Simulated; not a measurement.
Structure of liquid or glassy (it is in mid-quench) Si$_{48}$C$_{80}$ (periodic cell): The frame is taken from the quench, at a set temperature of 2537 K (mean kinetic temperature of the ramp that ends there 2689 K), run with the CHGNet potential and a short-range wall. The volume is set by the preparation, not predicted. It is a model cell: composition and starting density were chosen by hand, and all elements were melted together. Levels lie close to the Fermi energy in this frame, and no moments were tried. The stretch lasted under a few ps.

```
C5Si3
1.0
   11.16472     0.00000     0.00000
    0.00000    11.16472     0.00000
    0.00000     0.00000    11.16472
Si C
48 80
Direct
  0.14949   0.41194   0.31135
  0.35524   0.52257   0.59767
  0.65515   0.03362   0.05681
  0.65200   0.30796   0.51147
  0.18633   0.78610   0.73662
  0.67578   0.49193   0.90091
  0.78858   0.20065   0.13659
  0.58437   0.30975   0.06867
  0.80951   0.05109   0.92389
  0.43261   0.06284   0.93697
  0.54223   0.92965   0.68879
  0.90471   0.50131   0.30579
  0.14535   0.01848   0.31096
  0.45480   0.40879   0.78336
  0.18407   0.03150   0.01096
  0.30935   0.78169   0.40550
  0.54284   0.20034   0.80914
  0.37467   0.16932   0.17759
  0.02509   0.01792   0.80893
  0.09706   0.57579   0.09093
  0.12016   0.61800   0.72653
  0.11539   0.22001   0.77593
  0.29321   0.96175   0.72939
  0.94967   0.95839   0.15838
  0.03492   0.73710   0.53539
  0.37171   0.52446   0.32093
  0.31172   0.00385   0.44273
  0.67784   0.68552   0.90686
  0.23474   0.33024   0.91675
  0.51990   0.65773   0.56356
  0.89880   0.39634   0.54043
  0.15185   0.88360   0.54651
  0.34249   0.33766   0.49402
  0.75350   0.71732   0.46448
  0.72517   0.24649   0.71330
  0.84722   0.45017   0.05230
  0.48280   0.29891   0.32922
  0.65692   0.11976   0.37398
  0.91651   0.38365   0.78999
  0.52226   0.94559   0.23878
  0.75005   0.34575   0.30884
  0.96860   0.72940   0.94054
  0.84842   0.69420   0.20936
  0.38544   0.13533   0.66048
  0.43810   0.77671   0.89506
  0.89102   0.16342   0.45882
  0.44029   0.73176   0.12540
  0.05925   0.22979   0.11346
  0.03156   0.90438   0.30966
  0.01478   0.09509   0.46359
  0.41947   0.90323   0.38899
  0.35017   0.31422   0.06184
  0.01470   0.76452   0.35557
  0.13394   0.15262   0.41810
  0.84215   0.49822   0.90370
  0.29470   0.76796   0.22865
  0.54687   0.20393   0.19978
  0.34851   0.03524   0.07297
  0.22393   0.20080   0.53265
  0.34014   0.53713   0.94785
  0.79151   0.23777   0.57680
  0.61997   0.42641   0.63805
  0.89651   0.28678   0.97296
  0.33350   0.67993   0.97308
  0.79693   0.73324   0.78194
  0.68870   0.01961   0.67321
  0.04304   0.29162   0.51748
  0.13357   0.41037   0.13286
  0.45705   0.09967   0.50752
  0.93211   0.22365   0.78475
  0.31102   0.82991   0.11681
  0.00291   0.99973   0.52561
  0.39882   0.63726   0.44730
  0.73329   0.33833   0.11997
  0.12153   0.63206   0.93860
  0.59452   0.08609   0.21153
  0.59255   0.61096   0.27809
  0.43958   0.46409   0.92950
  0.64182   0.54805   0.37818
  0.45114   0.93515   0.82712
  0.31079   0.36061   0.33835
  0.68765   0.83437   0.26301
  0.54832   0.46186   0.98415
  0.21182   0.48570   0.90316
  0.84622   0.64653   0.87999
  0.96928   0.86859   0.80729
  0.11257   0.67627   0.30507
  0.69817   0.46925   0.56168
  0.09161   0.27445   0.37987
  0.47000   0.61198   0.21664
  0.94820   0.53705   0.14810
  0.68307   0.70900   0.22159
  0.40632   0.25379   0.76533
  0.17327   0.83846   0.02851
  0.58278   0.76334   0.68836
  0.81459   0.93894   0.66537
  0.57721   0.14993   0.97234
  0.65721   0.96538   0.43637
  0.63460   0.11256   0.70590
  0.13474   0.23620   0.60870
  0.67395   0.70333   0.74539
  0.40166   0.92693   0.10453
  0.89058   0.67284   0.36791
  0.13618   0.57387   0.50888
  0.06057   0.49339   0.56333
  0.89737   0.17374   0.90126
  0.17002   0.71753   0.18761
  0.80676   0.16828   0.32024
  0.09096   0.79893   0.11903
  0.89065   0.97066   0.58339
  0.28628   0.63369   0.73492
  0.51736   0.98465   0.45084
  0.61898   0.36357   0.79156
  0.13495   0.56651   0.35921
  0.10345   0.08312   0.16476
  0.18785   0.06211   0.82444
  0.83017   0.04756   0.10957
  0.21915   0.72604   0.92877
  0.69662   0.56566   0.48248
  0.59108   0.75838   0.01313
  0.52960   0.52337   0.65688
  0.87196   0.83192   0.74707
  0.95922   0.78013   0.12008
  0.96216   0.50314   0.66130
  0.24964   0.36855   0.10671
  0.52522   0.21517   0.48424
  0.69960   0.85862   0.40229
  0.60433   0.41448   0.36422
```

Calculation: PBE, scalar-relativistic without spin-orbit coupling (plane waves to 420 eV, PAW). Sampling: one k-point at (1/4, 1/4, 1/4); Fermi-Dirac width 0.1 eV; no spin polarisation. One k-point is coarse where levels lie close to the Fermi energy, as here: forces can move by some tenths of an eV/Å on a denser mesh.

Q: What static pressure (without the ions' kinetic part) does the frame have on this sampling and cutoff?

A: 37.2 kbar

Q: Which atoms bear the largest forces, and how large is the r.m.s. force component?

A: C66 (9.40 eV/Å along [0.24, -0.97, -0.07]), C50 (9.14 eV/Å along [0.98, 0.11, -0.19]), Si46 (9.03 eV/Å along [-0.84, 0.53, 0.08]), C72 (8.13 eV/Å along [-0.16, -0.78, 0.60]), C79 (7.66 eV/Å along [-0.57, -0.60, -0.57]), C90 (6.91 eV/Å along [0.67, -0.52, 0.53]), Si7 (6.87 eV/Å along [0.68, -0.61, 0.40]), C98 (6.34 eV/Å along [-0.72, 0.59, 0.37]). The r.m.s. component is 2.18 eV/Å.
